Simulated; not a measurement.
Consider TaC in the rock salt structure (space group Fm-3m, No. 225; a = 4.440 Å).

One thing is altered: cell and atoms relaxed at a pressure of 22.5 GPa.

Levels (PAW): PBEsol (420 eV, scalar-relativistic without spin-orbit coupling); r2SCAN (500 eV, no SOC).

The geometry is relaxed with PBEsol.

```
Item                Value
---------------  --------
PBEsol pressure  22.5 GPa
```

Problem. Predict the pressure from r2SCAN.

Solution. The pressure rises by 6.3 GPa, from 22.5 GPa to 28.8 GPa.

Single points use the geometry relaxed with PBEsol. Their cutoffs differ, which shifts pressures a little. Load acts through the strain it causes; cell and atoms are relaxed under it. Stability against distortions was not tested. Competing high-pressure phases were not computed. All final runs are without spin polarisation. An odd electron count without spin: TaC.
